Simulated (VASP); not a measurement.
**PbSe: energy against strain**

PbSe (rock salt, Fm-3m, 27.584 Å³/atom and stress up to 0.08 GPa in the relaxed cell, cube axes along x, y and z) under a strain ε along a cube axis (axis z), the other axes held. LDA in VASP (plane waves, PAW), 480 eV, 10×10×10 Γ-centred mesh, Gaussian smearing 0.05 eV; ions are relaxed, or left where forces stay under 0.02 eV/Å, within the symmetry of each cell.

Here s stands for strain and y for E less E0.

```
strain (%)  E less E0 (meV/atom)
----------  --------------------
-1.50                       3.40
-1.00                       1.56
-0.50                       0.44
0.00                        0.00
0.50                        0.21
1.00                        1.03
1.50                        2.42
3.00                           ?
```

### Question
Fit y against s with a parabola, and predict the withheld value at s = 3.00.

### Answer
Least squares gives y = 0.001 - 0.3021·s + 1.2929·s². Residuals (row less fit): 0.037, -0.036, -0.035, -0.001, 0.037, 0.038, -0.037; standard error 0.045 (degrees of freedom: 4). Twice the quadratic coefficient over the volume, 2 × 1.2929 meV × 10⁴ × 0.1602 / 27.584 Å³, is the elastic constant C11 = 150 ± 2 GPa (± standard error of the fit, which holds the terms cut off). At the withheld row, y = 0.001 - 0.3021 × 3.0 + 1.2929 × 3.0² = 10.731 meV/atom. The calculation gives 9.67 meV/atom, 1.061 meV/atom below the prediction (11.0 % of the calculated value). The row lies outside the fitted rows, so this is an extrapolation. From the scatter of the fitted rows alone, a prediction at this place has a standard error of 0.172 meV/atom, so the miss is 6.2 times that.

A polynomial of degree 3 through the 12 other runs of the series gives 9.62 there, so most of the miss is curvature that the fit leaves out. This level leaves no gap over 0.05 eV at strain -1.50, -1.00, -0.50, 0.00, 0.50 %. Spin-orbit coupling is left out, which can shift these values for the heavy elements here. Rows are the converged runs of the series near zero and its far end; series whose fitted rows scatter by over a few per cent of the range, as at a crossing or softening among them, aren't shown in this form, nor equations of state whose B0' disagrees with the runs' pressures. Most that stay on the fit to the last digits aren't either.
